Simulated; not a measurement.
Start from InP in the zinc blende structure (space group F-43m, No. 216).

```yaml
crystal:
  lattice:
    - [0.00000, 2.97976, 2.97976]
    - [2.97976, 0.00000, 2.97976]
    - [2.97976, 2.97976, 0.00000]
  atoms:
    - { symbol: In, position: [0.00000, 0.00000, 0.00000] }
    - { symbol: P, position: [0.25000, 0.25000, 0.25000] }
```

Cartesian axes are those of the cell as printed.

Computed with PBE, scalar-relativistic without spin-orbit coupling.

Before the change:

```
Property     Value
--------  --------
Pressure  0.00 GPa
```

Now apply this change: biaxial strain +2.08 %, plane normal [111], relaxed out of plane (Cartesian); in-plane vectors clamped, the third vector and the atoms free.

**Question.** Predict the new pressure.

**Answer.** The pressure (mean of the normal stresses, compression positive) goes from zero to -1.65 GPa.

**Question.** What happens to the out-of-plane strain?

**Answer.** The out-of-plane strain is -1.12 %.

No phonon test of stability was made.
